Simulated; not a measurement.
The reference is ZnS in the wurtzite structure (space group P6_3mc, No. 186).

```cif
data_S2Zn2
_chemical_formula_sum 'Zn2 S2'
_space_group_name_H-M_alt 'P63mc'
_space_group_IT_number 186
_space_group_name_Hall 'P 6c -2c'
_cell_length_a 3.78232
_cell_length_b 3.78232
_cell_length_c 6.20791
_cell_angle_alpha 90.000
_cell_angle_beta 90.000
_cell_angle_gamma 120.000
loop_
_atom_site_label
_atom_site_type_symbol
_atom_site_symmetry_multiplicity
_atom_site_Wyckoff_symbol
_atom_site_fract_x
_atom_site_fract_y
_atom_site_fract_z
_atom_site_occupancy
Zn1 Zn 2 b 0.33333 0.66667 0.49967 1
S1 S 2 b 0.33333 0.66667 0.12553 1
```

Levels (PAW, earlier PAW set): PBEsol (420 eV, scalar-relativistic without spin-orbit coupling); r2SCAN (500 eV, without spin-orbit coupling); HSE06 (420 eV, no spin-orbit coupling); PBEsol+SOC (420 eV, with spin-orbit coupling).

One geometry, relaxed with PBEsol, under each level:

The valence-band top lists the three highest levels at Γ (Kramers pairs under SOC), from the VBM.

```json
[
 {"level": "PBEsol", "band gap": "2.15 eV", "lowest conduction level above the VBM at special points": "Γ 2.15 eV; L 3.40 eV; A 3.49 eV; M 3.51 eV", "valence-band top at Γ": "0.00, 0.00, -0.09 eV", "electron mass": "0.16 mₑ along c, 0.18 mₑ across (at Γ)", "hole mass": "–", "pressure": "0.00 GPa"},
 {"level": "r2SCAN", "band gap": "2.86 eV", "lowest conduction level above the VBM at special points": "Γ 2.86 eV; L 3.95 eV; A 4.15 eV; M 4.02 eV", "valence-band top at Γ": "–", "electron mass": "0.18 mₑ along c, 0.21 mₑ across (at Γ)", "hole mass": "–", "pressure": "1.55 GPa"},
 {"level": "HSE06", "band gap": "3.53 eV", "lowest conduction level above the VBM at special points": "Γ 3.53 eV; L 4.68 eV; A 4.89 eV", "valence-band top at Γ": "–", "electron mass": "–", "hole mass": "–", "pressure": "–"},
 {"level": "PBEsol+SOC", "band gap": "2.13 eV", "lowest conduction level above the VBM at special points": "Γ 2.13 eV; L 3.38 eV; A 3.47 eV; M 3.48 eV", "valence-band top at Γ": "0.00, -0.03, -0.12 eV", "electron mass": "0.16 mₑ along c, 0.18 mₑ across (at Γ)", "hole mass": "1.5 mₑ along c, 0.31 mₑ across (at Γ)", "pressure": "-0.02 GPa"}
]
```

Single points use the geometry relaxed with PBEsol. Their cutoffs differ, which shifts pressures a little. The spin-orbit shifts are approximate. Effective masses come from finite differences of ±0.01 Å⁻¹. No phonon test of stability was made.
